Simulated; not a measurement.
Consider this model of molten Hf$_{27}$O$_{51}$. The frame is taken from the liquid, at a set temperature of 3300 K (mean kinetic temperature of the stretch 3402 K), run with the CHGNet potential and a short-range wall. O atoms were pushed apart under 1.9 Å during the dynamics, to hinder bonds among them. The volume is set by the preparation, not predicted. It is a model cell: composition and starting density were chosen by hand, and all elements were melted together. Formal charges leave 6 electrons over. The stretch lasted under a few ps.

```xyz
78
Lattice="10.1123 0.0000 0.0000 0.0000 10.1123 0.0000 0.0000 0.0000 10.1123" Properties=species:S:1:pos:R:3 pbc="T T T"
Hf     1.9904     0.3508     7.7489
Hf     6.1315     3.8683     6.7242
Hf     0.5148     2.7347     1.3272
Hf     4.2002     6.2242     2.9030
Hf     8.1456     8.9796     6.3589
Hf     0.1235     5.8596     2.4236
Hf     2.3555     5.9342    10.0634
Hf     8.8383     5.5533     8.4763
Hf     7.3007     2.4980     4.2921
Hf     3.9262     2.5635     0.2712
Hf     0.5944     8.9286     0.6529
Hf     5.5654     8.8878     3.4825
Hf     3.5936     6.0096     6.6955
Hf     7.5595     3.5537     1.0298
Hf     7.0619     6.1365     4.0595
Hf     0.7328     1.6324     5.5166
Hf     9.1935     8.6024     3.5409
Hf     4.1453     9.3223     0.2675
Hf     7.4637     0.8066     1.4981
Hf     8.2798     1.9353     8.2206
Hf     5.9215     8.1300     8.0146
Hf     5.5977     5.7476     9.6343
Hf     2.1157     9.0682     4.0491
Hf     2.8083     2.9021     3.8402
Hf     1.9582     3.6682     7.9778
Hf     4.5052     0.5165     6.2663
Hf     0.5086     6.3597     5.9018
O      5.7747     9.5473     1.4521
O      7.4785     1.1889     9.9895
O      0.7607     5.3167     4.2966
O      4.1250     4.1471     7.0756
O      0.8819     9.7086     5.7339
O      0.9061     9.6524     9.1357
O      3.5917     8.2795     2.6351
O      9.3199     4.3358     1.5367
O      8.5740     9.0215     1.8940
O      3.2963     4.2540     9.7328
O      4.4915     5.5044     0.9755
O      5.8030     3.4792     0.0862
O      2.4299     2.7862     5.7526
O      5.1930     2.2127     5.2379
O      0.6178     3.0745     3.3368
O      8.5798     3.6629     9.4505
O      0.2232     0.8042     1.0254
O      9.9492     4.6797     7.0740
O      5.8317     7.0260     2.8010
O      5.5159     6.5617     6.2702
O      6.4213     4.7423     8.2450
O      6.9873     4.2720     3.3052
O      2.2463     7.3679     5.6855
O      7.2242     8.0869     4.7370
O      0.2443     6.6100     0.0799
O      4.1516     9.8305     8.1185
O      8.7889     1.8617     5.7986
O      8.8348     9.9517     4.7818
O      8.6691     0.0798     7.8424
O      7.5258     5.7265     0.7858
O      2.5261     8.0313     0.1320
O      2.8938     0.4149     0.9219
O      2.2410     5.9278     1.9707
O      2.7754     2.2212     8.5569
O      8.0705     2.3520     2.7674
O      1.9669     1.0248     3.7359
O      1.7782     5.8167     7.6685
O      3.8406     4.6509     4.4828
O      0.9082     8.7275     2.7270
O      1.1666     3.7990     9.8051
O      0.6718     2.0290     7.3205
O      9.0116     6.5297     3.5948
O      2.9730     2.9537     1.8821
O      6.6524     0.6813     3.3926
O      6.3414     9.6820     6.7611
O      8.7054     7.0971     7.2253
O      6.4903     2.1899     7.8077
O      4.5319     8.9643     5.0538
O      7.0854     7.5150     9.3845
O      4.3858     7.5483     9.1621
O      7.5412     4.5788     5.5963
```

These are PBE, scalar-relativistic without spin-orbit coupling (plane waves to 420 eV, PAW) values and carry that method's errors. Sampling: the zone centre alone; Fermi-Dirac width 0.1 eV; no spin polarisation.

Question: What static pressure (without the ions' kinetic part) does the frame have on this sampling and cutoff?

Answer: 11.07 GPa

Question: What forces act on the atoms?

Answer: 
| atom | Fx | Fy | Fz |
|---|---|---|---|
| Hf1 | -0.69 | 0.31 | 0.89 |
| Hf2 | -3.73 | -2.74 | -3.65 |
| Hf3 | 1.51 | -0.42 | 1.34 |
| Hf4 | -8.18 | -4.61 | -1.44 |
| Hf5 | 3.42 | 1.47 | 1.15 |
| Hf6 | 4.16 | -3.83 | -3.59 |
| Hf7 | -1.95 | 2.88 | 1.14 |
| Hf8 | 0.07 | 0.38 | 2.33 |
| Hf9 | -3.04 | -0.63 | 8.50 |
| Hf10 | 1.05 | -0.99 | -0.69 |
| Hf11 | 0.02 | -1.42 | 0.99 |
| Hf12 | 2.27 | 4.04 | -1.79 |
| Hf13 | 1.46 | 0.51 | -2.74 |
| Hf14 | -2.02 | 5.12 | 0.86 |
| Hf15 | 2.21 | -4.06 | 3.20 |
| Hf16 | -3.84 | -0.51 | -5.88 |
| Hf17 | -0.49 | -0.90 | 3.52 |
| Hf18 | -0.49 | -1.41 | -0.23 |
| Hf19 | 0.61 | -8.33 | 11.43 |
| Hf20 | 2.45 | -0.97 | -1.40 |
| Hf21 | -1.60 | -0.04 | -0.86 |
| Hf22 | 3.72 | 1.42 | 2.28 |
| Hf23 | 4.01 | 1.12 | 5.40 |
| Hf24 | -0.21 | 1.81 | 0.43 |
| Hf25 | -3.48 | 3.85 | -3.85 |
| Hf26 | 2.88 | 0.60 | -1.24 |
| Hf27 | -0.54 | -0.43 | -0.29 |
| O28 | -0.15 | -0.01 | -0.52 |
| O29 | 0.40 | 3.64 | -10.47 |
| O30 | 0.83 | 0.95 | 0.52 |
| O31 | -1.47 | 0.97 | 0.84 |
| O32 | 2.06 | 0.87 | 2.11 |
| O33 | 0.63 | 0.53 | -4.30 |
| O34 | 1.18 | -0.68 | 1.51 |
| O35 | 2.72 | 0.17 | 1.59 |
| O36 | -1.44 | 1.53 | -4.69 |
| O37 | 1.66 | 0.82 | -3.26 |
| O38 | -1.72 | 1.91 | 5.58 |
| O39 | -1.73 | -0.62 | 0.99 |
| O40 | -1.24 | -0.18 | 1.46 |
| O41 | 0.65 | -0.29 | 0.12 |
| O42 | 1.98 | -0.76 | -0.16 |
| O43 | 0.55 | -1.28 | -2.27 |
| O44 | -1.51 | 1.48 | 0.69 |
| O45 | -0.72 | 0.03 | 1.23 |
| O46 | 3.84 | 0.92 | -0.74 |
| O47 | -0.34 | 0.65 | 0.97 |
| O48 | 3.81 | 2.94 | 2.27 |
| O49 | -1.68 | 1.41 | -1.70 |
| O50 | 0.84 | -0.24 | -0.81 |
| O51 | -0.81 | -0.42 | -2.08 |
| O52 | 0.01 | -0.04 | 0.29 |
| O53 | -0.61 | 0.39 | 1.11 |
| O54 | -1.49 | 2.90 | -0.41 |
| O55 | -0.27 | 0.55 | -0.32 |
| O56 | 0.23 | -0.98 | 0.05 |
| O57 | -2.40 | -2.31 | -1.34 |
| O58 | -1.83 | -0.21 | 1.36 |
| O59 | 0.12 | 2.28 | -0.61 |
| O60 | -1.30 | -0.23 | 0.60 |
| O61 | 4.68 | -8.33 | 2.51 |
| O62 | 5.76 | -1.35 | -9.62 |
| O63 | 1.29 | -1.93 | 0.88 |
| O64 | 2.09 | 0.58 | 1.56 |
| O65 | 0.39 | 2.48 | -2.19 |
| O66 | -1.30 | -1.24 | -2.99 |
| O67 | -2.30 | 0.31 | 0.98 |
| O68 | -0.07 | -0.10 | 5.01 |
| O69 | -4.86 | 2.08 | 2.09 |
| O70 | -0.29 | 0.14 | -0.84 |
| O71 | -2.54 | -1.57 | 2.39 |
| O72 | -0.51 | -0.23 | 0.03 |
| O73 | 0.57 | 0.44 | -1.31 |
| O74 | -1.62 | 0.33 | -1.80 |
| O75 | -2.32 | 1.89 | 1.33 |
| O76 | -0.85 | -0.23 | -1.64 |
| O77 | 1.74 | -2.69 | -1.29 |
| O78 | -0.25 | 0.55 | -0.53 |
(forces in eV/Å)
